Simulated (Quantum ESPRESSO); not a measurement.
## A self-consistent single point of Te2MoWSeS (P3m1, 12 atoms in the cell) with Quantum ESPRESSO

Method: PBEsol, GBRV 1.5 ultrasoft (PBESOL) pseudopotentials (plane waves; Quantum ESPRESSO).

This input was run:

```fortran
&control
 calculation = 'scf'
 prefix = 'run'
 outdir = './work'
 pseudo_dir = './'
 tprnfor = .true.
 tstress = .true.
/
&system
 ibrav = 0
 celldm(1) = 6.5232092753
 nat = 12
 ntyp = 5
 ecutwfc = 40
 ecutrho = 320
 occupations = 'smearing'
 smearing = 'cold'
 degauss = 0.0036749
/
&electrons
 conv_thr = 1.0d-10
 mixing_beta = 0.5
/
ATOMIC_SPECIES
Te   127.6000  te_pbesol_v1.uspp.F.UPF
Mo    95.9500  mo_pbesol_v1.uspp.F.UPF
W    183.8400  w_pbesol_v1.2.uspp.F.UPF
Se    78.9710  se_pbesol_v1.uspp.F.UPF
S     32.0600  s_pbesol_v1.4.uspp.F.UPF
ATOMIC_POSITIONS crystal
Te    0.0000000000    0.0000000000    0.7062100000
Te    0.3333333333    0.6666666667    0.0455400000
Te    0.3333333333    0.6666666667    0.1423300000
Te    0.0000000000    0.0000000000    0.6088900000
Mo    0.0000000000    0.0000000000    0.0939000000
Mo    0.3333333333    0.6666666667    0.2817900000
W     0.0000000000    0.0000000000    0.4696500000
W     0.3333333333    0.6666666667    0.6575800000
Se    0.3333333333    0.6666666667    0.4268500000
Se    0.3333333333    0.6666666667    0.5124300000
S     0.0000000000    0.0000000000    0.3205400000
S     0.0000000000    0.0000000000    0.2430400000
K_POINTS automatic
11 11 1  0 0 0
CELL_PARAMETERS alat
   1.0000000000     0.0000000000     0.0000000000
  -0.5000000000     0.8660254038     0.0000000000
   0.0000000000     0.0000000000    11.3903563991
```

The program printed (abridged):

```
     Message from routine setup:
     using ibrav=0 with symmetry is DISCOURAGED, use correct ibrav instead
     G-vector sticks info
     --------------------
     sticks:   dense  smooth     PW     G-vecs:    dense   smooth      PW
     Sum         931     475    139               264489    93521   15363

     bravais-lattice index     =            0
     lattice parameter (alat)  =       6.5232  a.u.
     unit-cell volume          =    2738.1162 (a.u.)^3
     number of atoms/cell      =           12
     number of atomic types    =            5
     number of electrons       =       104.00
     number of Kohn-Sham states=           62
     kinetic-energy cutoff     =      40.0000  Ry
     charge density cutoff     =     320.0000  Ry
     scf convergence threshold =      1.0E-10
     mixing beta               =       0.5000
     number of iterations used =            8  plain     mixing
     Exchange-correlation= SLA  PW   PSX  PSC
                           (   1   4  10   8   0   0   0)

     crystal axes: (cart. coord. in units of alat)
               a(1) = (   1.000000   0.000000   0.000000 )
               a(2) = (  -0.500000   0.866025   0.000000 )
               a(3) = (   0.000000   0.000000  11.390356 )

     reciprocal axes: (cart. coord. in units 2 pi/alat)
               b(1) = (  1.000000  0.577350 -0.000000 )
               b(2) = (  0.000000  1.154701  0.000000 )
               b(3) = (  0.000000 -0.000000  0.087794 )

     ./te_pbesol_v1.uspp.F.UPF
     Pseudo is Ultrasoft + core correction, Zval =  6.0
     Using radial grid of  891 points,  5 beta functions with:
     Q(r) pseudized with  6 coefficients,  rinner =    1.800   1.800   1.800
                                                       1.800   1.800

     ./mo_pbesol_v1.uspp.F.UPF
     Pseudo is Ultrasoft + core correction, Zval = 14.0
     Using radial grid of  889 points,  6 beta functions with:
   [... lines left out ...]
         6        Mo     tau(   6) = (  -0.0000000   0.5773503   3.2096885  )
         7        W      tau(   7) = (   0.0000000   0.0000000   5.3494809  )
         8        W      tau(   8) = (  -0.0000000   0.5773503   7.4900706  )
         9        Se     tau(   9) = (  -0.0000000   0.5773503   4.8619736  )
        10        Se     tau(  10) = (  -0.0000000   0.5773503   5.8367603  )
        11        S      tau(  11) = (   0.0000000   0.0000000   3.6510648  )
        12        S      tau(  12) = (   0.0000000   0.0000000   2.7683122  )

     number of k points=    16  Marzari-Vanderbilt smearing, width (Ry)=  0.0037
                       cart. coord. in units 2pi/alat
        k(    1) = (   0.0000000   0.0000000   0.0000000), wk =   0.0165289
        k(    2) = (   0.0000000   0.1049728   0.0000000), wk =   0.0991736
        k(    3) = (   0.0000000   0.2099456   0.0000000), wk =   0.0991736
   [... 13 lines left out ...]

     Dense  grid:   264489 G-vectors     FFT dimensions: (  40,  40, 432)

     Smooth grid:    93521 G-vectors     FFT dimensions: (  27,  27, 300)

     Initial potential from superposition of free atoms

     starting charge     103.7964, renormalised to     104.0000

     negative rho (up, down):  1.250E-01 0.000E+00
     Self-consistent Calculation

     iteration #  1     ecut=    40.00 Ry     beta= 0.50
     Davidson diagonalization with overlap
     ethr =  1.00E-02,  avg # of iterations =  2.8

     negative rho (up, down):  1.376E-01 0.000E+00

     total energy              =    -153.37467774 Ry
     estimated scf accuracy    <     920.08326882 Ry

     iteration #  2     ecut=    40.00 Ry     beta= 0.50
     Davidson diagonalization with overlap
     c_bands:  5 eigenvalues not converged
     c_bands:  3 eigenvalues not converged
     c_bands:  4 eigenvalues not converged
     c_bands:  5 eigenvalues not converged
     c_bands:  3 eigenvalues not converged
     c_bands:  2 eigenvalues not converged
     c_bands:  2 eigenvalues not converged
     c_bands:  4 eigenvalues not converged
     c_bands:  3 eigenvalues not converged
     c_bands:  2 eigenvalues not converged
     c_bands:  2 eigenvalues not converged
     c_bands:  1 eigenvalues not converged
     ethr =  1.00E-02,  avg # of iterations = 40.3

     negative rho (up, down):  1.284E-01 0.000E+00

     total energy              =    -964.00303233 Ry
     estimated scf accuracy    <   23385.12309243 Ry

     iteration #  3     ecut=    40.00 Ry     beta= 0.50
     Davidson diagonalization with overlap
     ethr =  1.00E-02,  avg # of iterations = 31.1

     negative rho (up, down):  1.229E-01 0.000E+00

     total energy              =    -953.96322158 Ry
     estimated scf accuracy    <   15541.18022732 Ry

   [... 60 blocks of this kind left out ...]

     iteration # 64     ecut=    40.00 Ry     beta= 0.50
     Davidson diagonalization with overlap
     ethr =  5.16E-13,  avg # of iterations =  1.1

     negative rho (up, down):  1.313E-01 0.000E+00

     total energy              =    -837.43162345 Ry
     estimated scf accuracy    <          1.1E-10 Ry

     iteration # 65     ecut=    40.00 Ry     beta= 0.50
     Davidson diagonalization with overlap
     ethr =  1.08E-13,  avg # of iterations =  3.2

     negative rho (up, down):  1.313E-01 0.000E+00
     End of self-consistent calculation

          k = 0.0000 0.0000 0.0000 ( 11885 PWs)   bands (ev):

   -69.4064 -68.7332 -56.7673 -55.4522 -33.5291 -33.5052 -33.5052 -32.9702
   -32.8254 -32.8254 -30.7916 -30.7916 -30.7757 -29.6692 -29.4515 -29.4515
    -9.3779  -9.1010  -8.2606  -7.9684  -7.8250  -7.6357  -7.0243  -6.8872
    -0.9457  -0.6499  -0.5477   0.0611   1.4887   1.4887   2.4495   2.4987
     2.4987   2.5050   2.5050   2.7418   3.1815   3.4582   3.4939   3.4939
     3.8357   3.8357   3.8893   3.8893   4.3145   4.3765   4.6212   4.6212
     4.7222   4.7222   4.8104   4.9332   6.4599   6.4599   6.7925   6.7925
     7.3908   7.3908   7.5549   7.5549   8.5582   8.5583

          k = 0.0000 0.1050 0.0000 ( 11813 PWs)   bands (ev):

   -69.4060 -68.7328 -56.7663 -55.4512 -33.5270 -33.5154 -33.5075 -32.9681
   -32.8355 -32.8277 -30.8043 -30.7946 -30.7734 -29.6668 -29.4637 -29.4544
    -9.2782  -9.0173  -8.2099  -7.8392  -7.7928  -7.5130  -6.9306  -6.7934
    -0.8086  -0.5442  -0.4003   0.1988   1.2843   1.5805   2.1527   2.1606
     2.3653   2.3681   2.5953   2.7718   2.9143   3.3200   3.4271   3.4938
     3.6109   3.6914   3.9451   3.9912   4.3409   4.3950   4.4619   4.5359
     4.5496   4.5800   4.7188   4.8203   6.3489   6.6313   6.6458   6.6815
     7.1675   7.2211   7.4233   7.5776   7.9475   7.9488

   [... 14 blocks of this kind left out ...]

     the Fermi energy is     5.2178 ev

!    total energy              =    -837.43162345 Ry
     estimated scf accuracy    <          2.5E-11 Ry
     smearing contrib. (-TS)   =      -0.00002369 Ry
     internal energy E=F+TS    =    -837.43159976 Ry

     The total energy is F=E-TS. E is the sum of the following terms:
     one-electron contribution =   -3631.63093825 Ry
     hartree contribution      =    1837.17586144 Ry
     xc contribution           =    -252.99363495 Ry
     ewald contribution        =    1210.01711199 Ry

     convergence has been achieved in  65 iterations

     negative rho (up, down):  1.313E-01 0.000E+00

     Forces acting on atoms (cartesian axes, Ry/au):

     atom    1 type  1   force =     0.00000000   -0.00000000   -0.03834974
     atom    2 type  1   force =     0.00000000   -0.00000000    0.03573281
     atom    3 type  1   force =     0.00000000    0.00000000   -0.03418360
     atom    4 type  1   force =     0.00000000    0.00000000    0.03624836
     atom    5 type  2   force =     0.00000000    0.00000000    0.00030504
     atom    6 type  2   force =     0.00000000    0.00000000    0.00018142
     atom    7 type  3   force =     0.00000000   -0.00000000   -0.00049859
     atom    8 type  3   force =     0.00000000    0.00000000   -0.00024419
     atom    9 type  4   force =     0.00000000    0.00000000    0.04387749
     atom   10 type  4   force =     0.00000000    0.00000000   -0.04182763
     atom   11 type  5   force =     0.00000000    0.00000000   -0.03772111
     atom   12 type  5   force =     0.00000000    0.00000000    0.03647973

     Total force =     0.107976     Total SCF correction =     0.000025

     negative rho (up, down):  1.313E-01 0.000E+00
          total   stress  (Ry/bohr**3)                   (kbar)     P=      -60.44
  -0.00040915  -0.00000000   0.00000000          -60.19       -0.00        0.00
  -0.00000000  -0.00040915   0.00000000           -0.00      -60.19        0.00
   0.00000000   0.00000000  -0.00041421            0.00        0.00      -60.93

   JOB DONE.
```

The run converged in 65 iterations.

The starting cell comes from a database of computed structures (which also holds hypothetical and non-ambient phases and stackings), without a prior relaxation at this level. Its lattice was rescaled by a random factor within 2.5 % of one. Spin-orbit coupling is off. Spin polarisation is off. The cell holds a slab of four layers with a vacuum gap along c, so it has no equilibrium volume of its own, and the printed pressure of about -6 GPa is an average over slab and vacuum. Its negative sign shows that the layers are stretched at this level. Forces in this geometry exceed 1 eV/Å.

Cost on one core of a shared machine: roughly 70 min.
